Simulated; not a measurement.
## (SrTe)n/(KBr)m (001) superlattices, rock salt type

Atoms and period relaxed at a fixed in-plane lattice; gaps on the mesh and listed points. Materials are held in the type named, stable or not.

Computed with PBE (plane waves to 420 eV, PAW). No spin–orbit coupling; with elements this heavy it can move edges by tenths of an eV.

| n/m | in-plane lattice | period (Å) | PBE gap (eV) |
|---|---|---|---|
| 3/15 | SrTe | 60.29 | 1.95 |
| 5/3 | SrTe | 26.87 | 1.91 |
| 6/6 | SrTe | 40.25 | ___ |
| 8/10 | SrTe | 60.35 | 1.85 |
| 9/9 | SrTe | 60.37 | 1.83 |

Question: What belongs in the gaps?

Answer: 
- 6/6, PBE gap (eV): 1.88
